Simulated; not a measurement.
# BAs: As → Br

Base system: BAs in the zinc blende structure (space group F-43m, No. 216; a = 4.8094 Å).

The change: full substitution As → Br, then cell and atoms are relaxed.

Computed with PBE (plane waves to 420 eV, PAW, spin-orbit coupling left out), earlier PAW set. Settings: 9×9×9 k-points, 0.05 eV Fermi–Dirac smearing, for the changed cell.

The volume per atom goes up by 14.136 Å³ (13.91 Å³ → 28.04 Å³) and the lattice parameter a grows by 126.7 pm (480.9 pm → 607.6 pm). The space group is still F-43m (No. 216) and the shortest interatomic distance goes up by 54.85 pm (208.3 pm → 263.1 pm). The band gap drops by 0.39 eV (1.21 eV → 0.82 eV) and the gap character becomes indirect, W → X (base: indirect, Γ → Γ–X (82 % along)). The smallest direct gap drops by 1.84 eV to 1.41 eV and the width of the top valence band drops by 2.224 eV, from 5.07 eV to 2.84 eV.

Final structure:

```xyz
2
Lattice="0.0000 3.0381 3.0381 3.0381 0.0000 3.0381 3.0381 3.0381 0.0000" Properties=species:S:1:pos:R:3 pbc="T T T"
Br     1.5190     1.5190     1.5190
B      0.0000     0.0000     0.0000
```

No phonon test of stability was made. As relaxed here, BBr is a hypothetical phase, not in the database extracts checked.

The program is a first-principles code.
